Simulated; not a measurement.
Consider the energy of the planar defects of cell A: its excess over the perfect crystal divided by two times its cross-section, so a mean of the two. Reaction: 44 TiN (rock salt) → cell A.

Cell A: a periodic cell of TiN (rock salt, Fm-3m) with two planar defects parallel to (311), composition Ti44N44, 29.9 Å² in cross-section and 30.1 Å long, its in-plane vectors held at the host's; metallic (partly filled levels) with PBE; spin state with PBE: run without spin, k-point mesh 7×2×1.
```xyz
88
Lattice="3.0031 0.0000 0.0000 0.0000 9.9602 0.0000 0.0000 0.0000 30.0728" Properties=species:S:1:pos:R:3 pbc="T T T"
Ti     0.0000     0.2330     0.5779
Ti     3.0031     5.4679     3.1693
Ti     3.0031     3.7188     7.0225
Ti     3.0031     1.8965    10.8019
Ti     3.0031     9.1593     9.6120
Ti     0.0000     7.3169    13.2462
N      1.5016     1.4908     1.3433
N      1.5016     6.8874     3.8107
N      1.5016     5.0862     7.6586
N      1.5016     3.2749    11.5053
N      1.5016     8.5669    14.0785
Ti     1.5016     5.2131     0.5779
Ti     1.5016     3.2920     4.4501
Ti     1.5016     1.4689     8.2970
Ti     1.5016     8.6988     7.0225
Ti     1.5016     6.8766    10.8019
N      3.0031     1.9073     3.8107
N      3.0031     0.1061     7.6586
N      3.0031     9.1415     2.4580
N      0.0000     7.3434     6.3710
N      3.0031     5.5305    10.2228
N      3.0031     3.5868    14.0785
Ti     1.5016     0.4878     3.1693
Ti     1.5016     7.7112     1.9733
Ti     1.5016     5.9862     5.7359
Ti     1.5016     4.1793     9.6120
Ti     1.5016     2.3368    13.2462
Ti     1.5016     9.6404    12.2362
N      3.0031     6.4708     1.3433
N      3.0031     4.6303     5.1102
N      0.0000     2.8255     8.9264
N      3.0031     1.0059    12.7762
N      3.0031     8.2550    11.5053
Ti     0.0000     2.7311     1.9733
Ti     3.0031     1.0061     5.7359
Ti     3.0031     8.2720     4.4501
Ti     0.0000     6.4490     8.2970
Ti     0.0000     4.6603    12.2362
N      1.5016     4.1614     2.4580
N      1.5016     2.3633     6.3710
N      1.5016     0.5504    10.2228
N      1.5016     9.6104     5.1102
N      1.5016     7.8056     8.9264
N      1.5016     5.9860    12.7762
Ti     0.0000     8.7311    15.6143
Ti     0.0000     3.4962    18.2057
Ti     0.0000     5.2454    22.0589
Ti     0.0000     7.0677    25.8383
Ti     0.0000     9.7650    24.6484
Ti     0.0000     1.6473    28.2825
N      1.5016     7.4734    16.3797
N      1.5016     2.0767    18.8470
N      1.5016     3.8780    22.6950
N      1.5016     5.6892    26.5417
N      1.5016     0.3972    29.1149
Ti     1.5016     3.7510    15.6143
Ti     1.5016     5.6722    19.4865
Ti     1.5016     7.4952    23.3334
Ti     1.5016     0.2653    22.0589
Ti     1.5016     2.0876    25.8383
N      0.0000     7.0568    18.8470
N      0.0000     8.8580    22.6950
N      0.0000     9.7829    17.4944
N      0.0000     1.6207    21.4074
N      3.0031     3.4337    25.2592
N      3.0031     5.3773    29.1149
Ti     1.5016     8.4763    18.2057
Ti     1.5016     1.2530    17.0097
Ti     1.5016     2.9779    20.7722
Ti     1.5016     4.7849    24.6484
Ti     1.5016     6.6274    28.2825
Ti     1.5016     9.2839    27.2726
N      0.0000     2.4933    16.3797
N      0.0000     4.3338    20.1466
N      0.0000     6.1387    23.9628
N      0.0000     7.9583    27.8125
N      0.0000     0.7091    26.5417
Ti     0.0000     6.2331    17.0097
Ti     0.0000     7.9580    20.7722
Ti     0.0000     0.6921    19.4865
Ti     0.0000     2.5151    23.3334
Ti     0.0000     4.3038    27.2726
N      1.5016     4.8028    17.4944
N      1.5016     6.6008    21.4074
N      1.5016     8.4138    25.2592
N      1.5016     9.3139    20.1466
N      1.5016     1.1586    23.9628
N      1.5016     2.9782    27.8125
```

Reference: TiN (rock salt, Fm-3m), 4 atoms in the cell, the relaxed perfect crystal repeated, atoms not moved again; metallic (partly filled levels) with PBE; spin state with PBE: run without spin, k-point mesh 7×2×17 on the run's own vectors.

Computed with an electronic-structure code (plane waves, PAW), the program's default PAW set, cutoff 420 eV, 500 eV for r2SCAN. The structures are at rest with PBE, within the held lattices; other levels are single points on them. Neutral cells; Fermi-Dirac smearing of at most 0.05 eV in the solids, energies taken to zero width. The lattices are those relaxed with PBE, so at other levels the solids can be strained, which adds to the spread. Larger cells are relaxed from a start prepared with the learned potential CHGNet, on a coarser mesh till forces fall under 0.03 eV/Å, which some starts already meet. A dispersion term (D3(BJ), or D4 for r2SCAN) was computed beside these levels and is taken off wherever the name lacks it. The PAW files were made for PBE and serve at the other functionals too. Space groups of crystals are read within 0.01 Å. No zero-point or thermal terms. Cells are local rest points, mostly with their start's symmetry. Values are for these cell sizes. The meshes may leave some tens of mJ/m² unsettled. Cell A has symmetry Cmc2₁ within 0.02 Å and got no random move, so less symmetric positions, which may lie lower, weren't tried. Values are rounded to 10 mJ/m².

Q: Give the value at the level PBE.

A: 2500 mJ/m², for 44 TiN (rock salt) → cell A.

Q: How does the value move with the functional?

A: 
| Method | value (mJ/m²) | less PBE |
|---|---|---|
| r2SCAN | 2800 | 300 |

The levels shown span 300 mJ/m², from PBE (2500) to r2SCAN (2800).

The program is a quantum-chemistry and plane-wave code.
